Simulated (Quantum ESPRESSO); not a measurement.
Output of a Quantum ESPRESSO run (abridged):

```
     G-vector sticks info
     --------------------
     sticks:   dense  smooth     PW     G-vecs:    dense   smooth      PW
     Sum         769     769    241                14331    14331    2445

     bravais-lattice index     =            2
     lattice parameter (alat)  =       8.1580  a.u.
     unit-cell volume          =     135.7331 (a.u.)^3
     number of atoms/cell      =            2
     number of atomic types    =            2
     number of electrons       =        16.00
     number of Kohn-Sham states=           12
     kinetic-energy cutoff     =      85.0000  Ry
     charge density cutoff     =     340.0000  Ry
     scf convergence threshold =      1.0E-10
     mixing beta               =       0.7000
     number of iterations used =            8  plain     mixing
     Exchange-correlation= PBE
                           (   1   4   3   4   0   0   0)

     crystal axes: (cart. coord. in units of alat)
               a(1) = (  -0.500000   0.000000   0.500000 )
               a(2) = (   0.000000   0.500000   0.500000 )
               a(3) = (  -0.500000   0.500000   0.000000 )

     reciprocal axes: (cart. coord. in units 2 pi/alat)
               b(1) = ( -1.000000 -1.000000  1.000000 )
               b(2) = (  1.000000  1.000000  1.000000 )
               b(3) = ( -1.000000  1.000000 -1.000000 )

     ./Ti.upf
     Pseudo is Norm-conserving + core correction, Zval = 12.0
     Using radial grid of 1586 points,  6 beta functions with:

     ./C.upf
     Pseudo is Norm-conserving + core correction, Zval =  4.0
     Using radial grid of 1248 points,  4 beta functions with:

     atomic species   valence    mass     pseudopotential
     Ti               12.00    47.86700     Ti( 1.00)
     C                 4.00    12.01100     C ( 1.00)

     48 Sym. Ops., with inversion, found

   Cartesian axes

     site n.     atom                  positions (alat units)
         1        Ti     tau(   1) = (   0.0000000   0.0000000   0.0000000  )
         2        C      tau(   2) = (  -0.5000000   0.5000000   0.5000000  )

     number of k points=    84  Fermi-Dirac smearing, width (Ry)=  0.0073
                       cart. coord. in units 2pi/alat
        k(    1) = (   0.0000000   0.0000000   0.0000000), wk =   0.0009103
        k(    2) = (  -0.0769231   0.0769231  -0.0769231), wk =   0.0072827
        k(    3) = (  -0.1538462   0.1538462  -0.1538462), wk =   0.0072827
   [... 81 lines left out ...]

     Dense  grid:    14331 G-vectors     FFT dimensions: (  36,  36,  36)

     Initial potential from superposition of free atoms

     starting charge      15.9984, renormalised to      16.0000

     Self-consistent Calculation

     iteration #  1     ecut=    85.00 Ry     beta= 0.70
     Davidson diagonalization with overlap
     ethr =  1.00E-02,  avg # of iterations =  2.0

     total energy              =    -130.42851655 Ry
     estimated scf accuracy    <       0.79639232 Ry

     iteration #  2     ecut=    85.00 Ry     beta= 0.70
     Davidson diagonalization with overlap
     ethr =  4.98E-03,  avg # of iterations =  4.6

     total energy              =    -130.34200990 Ry
     estimated scf accuracy    <       3.32783780 Ry

     iteration #  3     ecut=    85.00 Ry     beta= 0.70
     Davidson diagonalization with overlap
     ethr =  4.98E-03,  avg # of iterations =  3.5

     total energy              =    -130.87585211 Ry
     estimated scf accuracy    <       0.01914849 Ry

   [... 25 blocks of this kind left out ...]

     iteration # 29     ecut=    85.00 Ry     beta= 0.70
     Davidson diagonalization with overlap
     ethr =  2.04E-11,  avg # of iterations =  1.0

     total energy              =    -130.88201543 Ry
     estimated scf accuracy    <          6.6E-10 Ry

     iteration # 30     ecut=    85.00 Ry     beta= 0.70
     Davidson diagonalization with overlap
     ethr =  4.11E-12,  avg # of iterations =  3.5

     End of self-consistent calculation

          k = 0.0000 0.0000 0.0000 (  1807 PWs)   bands (ev):

   -41.6258 -17.6628 -17.6628 -17.6628   2.4534  15.6136  15.6136  15.6136
    16.5901  16.5901  16.5901  16.6699

          k =-0.0769 0.0769-0.0769 (  1816 PWs)   bands (ev):

   -41.6215 -17.6936 -17.6656 -17.6656   2.5890  14.9750  15.2401  15.2401
    15.9349  15.9349  16.9230  17.8964

   [... 82 blocks of this kind left out ...]

     the Fermi energy is    14.9025 ev

!    total energy              =    -130.88201543 Ry
     estimated scf accuracy    <          4.2E-11 Ry
     smearing contrib. (-TS)   =      -0.00072212 Ry
     internal energy E=F+TS    =    -130.88129331 Ry

     The total energy is F=E-TS. E is the sum of the following terms:
     one-electron contribution =     -29.04587796 Ry
     hartree contribution      =      22.69031531 Ry
     xc contribution           =     -21.78048393 Ry
     ewald contribution        =    -102.74524673 Ry

     convergence has been achieved in  30 iterations

     Forces acting on atoms (cartesian axes, Ry/au):

     atom    1 type  1   force =     0.00000000    0.00000000    0.00000000
     atom    2 type  2   force =     0.00000000    0.00000000    0.00000000

     Total force =     0.000000     Total SCF correction =     0.000000

          total   stress  (Ry/bohr**3)                   (kbar)     P=       28.99
   0.00019709  -0.00000000  -0.00000000           28.99       -0.00       -0.00
  -0.00000000   0.00019709   0.00000000           -0.00       28.99        0.00
  -0.00000000   0.00000000   0.00019709           -0.00        0.00       28.99

   JOB DONE.
```

Task: Write an input that gives this output.

Result: Other spellings and defaults could give the same log, and not every line can be read from it. The input that was run (DFT, PBE, plane waves, PseudoDojo standard norm-conserving (PBE) pseudopotentials):

```fortran
&CONTROL
  calculation = 'scf'
  prefix = 'scf'
  outdir = './work'
  pseudo_dir = './'
  tprnfor = .true.
  tstress = .true.
/
&SYSTEM
  ibrav = 2
  celldm(1) = 8.1579665773
  nat = 2
  ntyp = 2
  ecutwfc = 85
  occupations = 'smearing'
  smearing = 'fermi-dirac'
  degauss = 0.0073499
/
&ELECTRONS
  conv_thr = 1e-10
/
ATOMIC_SPECIES
Ti    47.8670  Ti.upf
C     12.0110  C.upf
ATOMIC_POSITIONS {angstrom}
Ti    0.0000000000    0.0000000000    0.0000000000
C    -2.1585050000    2.1585050000    2.1585050000
K_POINTS {automatic}
13 13 13  0 0 0
```

The starting cell has typed, rounded lattice constants, without a prior relaxation at this level. Its lattice was rescaled by up to half a per cent. Spin polarisation is off.
